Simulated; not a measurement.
## OsSi: pressure series

The parent structure is OsSi (space group P2_13, No. 198; a = 4.7891 Å).

Cell and atoms are relaxed at each pressure.

Levels (PAW): PBE (420 eV, scalar-relativistic without spin-orbit coupling); r2SCAN (500 eV, scalar-relativistic without spin-orbit coupling).

The base cell above is that of PBE; each level relaxes its own structures.

```
case              volume per atom, PBE  volume per atom, r2SCAN
----------------  --------------------  -----------------------
pressure −2 GPa               13.86 Å³                 13.59 Å³
pressure −1 GPa               13.80 Å³                 13.52 Å³
pressure 3 GPa                13.54 Å³                 13.29 Å³
pressure 7 GPa                13.31 Å³                 13.08 Å³
pressure 15 GPa               12.92 Å³                 12.71 Å³
pressure 30 GPa               12.33 Å³                 12.16 Å³
pressure 50 GPa               11.74 Å³                 11.61 Å³
pressure 75 GPa               11.19 Å³                 11.07 Å³
pressure 100 GPa              10.74 Å³                 10.65 Å³
```

PBE lies above r2SCAN in every row, by 0.09 Å³ to 0.28 Å³. They put the cases in the same order.

Load acts through the strain it causes; cell and atoms are relaxed under it. Stability against distortions was not tested. Competing high-pressure phases were not computed.
